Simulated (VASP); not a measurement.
## InSb: stress against strain

InSb (zinc blende, F-43m, 35.218 Å³/atom and stress up to 0.03 GPa in the relaxed cell, cube axes along x, y and z) under a strain ε along a cube axis (axis z), the other axes held. r2SCAN in VASP (plane waves, PAW), 480 eV, 8×8×8 Γ-centred mesh, Methfessel-Paxton smearing 0.10 eV; ions are relaxed, or left where forces stay under 0.02 eV/Å, within the symmetry of each cell. Stress is positive for a compressed cell.

Here s stands for strain and y for stress zz.

| strain (%) | stress zz (GPa) |
|---|---|
| -3.00 | ? |
| -1.50 | 0.99 |
| -1.00 | 0.66 |
| -0.50 | 0.34 |
| 0.00 | 0.03 |
| 0.50 | -0.28 |
| 1.00 | -0.58 |
| 1.50 | -0.88 |

**Question.** Using a straight line, estimate the missing y at s = -3.00 from the other rows, showing the fit.

**Answer.** Means: s 0, y 0.040. About the means, the sum of products is -4.3550 and the sum of squares of s is 7.0000; the slope is their ratio. Least squares gives y = 0.040 - 0.6221·s. Residuals (row less fit): 0.017, -0.002, -0.011, -0.010, -0.009, 0.002, 0.013; standard error 0.012 (degrees of freedom: 5). The slope gives the elastic constant C11 = 62.2 ± 0.5 GPa (± standard error of the fit, which holds the terms cut off). At the withheld row, y = 0.040 - 0.6221 × (-3.0) = 1.906 GPa. The calculation gives 2.01 GPa, 0.104 GPa above the prediction (3.6 % of the range of y in the table). The row lies outside the fitted rows, so this is an extrapolation. From the scatter of the fitted rows alone, a prediction at this place has a standard error of 0.019 GPa, so the miss is 5.5 times that.

A polynomial of degree 2 through the 12 other runs of the series gives 1.99 there, so most of the miss is curvature that the fit leaves out. This level leaves no gap over 0.05 eV at strain -1.00, -0.50, 0.00, 0.50, 1.00, 1.50 %. Spin-orbit coupling is left out, which can shift these values for the heavy elements here. Rows are the converged runs of the series near zero and its far end, less any whose ions stayed unrelaxed beside relaxed ones; series whose fitted rows scatter by over a few per cent of the range, as at a crossing or softening among them, aren't shown in this form. Most that stay on the fit to the last digits aren't either.
